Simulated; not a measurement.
rock salt GaN, (001) cell, strained to TaN (GaN held in this type, which need not be the stable form; held in plane at the lattice of TaN): strain +3.54 and +3.54 % in plane, -3.17 % along the normal after relaxing.

```
CELL_PARAMETERS angstrom
      3.12506     0.00000     0.00000
      0.00000     3.12506     0.00000
      0.00000     0.00000     4.13286
ATOMIC_POSITIONS crystal
  Ga 0.00000 0.00000 0.00000
  N  0.50000 0.50000 0.00000
  Ga 0.50000 0.50000 0.50000
  N  0.00000 0.00000 0.50000
```

Values marked by level come from PBE (plane waves to 420 eV, PAW); HSE06 (plane waves to 420 eV, PAW). Geometries and values that name no level are of the first. Spin–orbit coupling is left out; PBE gaps are too small against experiment. Its k-point mesh 10×10×8, Fermi–Dirac width 0.01 eV. HSE06 ran on meshes of its own (6×6×5); its edges and gaps are taken over the mesh and over extra points off it, mostly where PBE has its edges.

All levels ran on one geometry.

```csv
level,mesh,gap (eV)
PBE,10×10×8,"closed, bands overlapping by 0.1"
HSE06,6×6×5,?
```

Problem. What belongs in place of the question mark?

Solution. 
- HSE06, gap (eV): 1.04
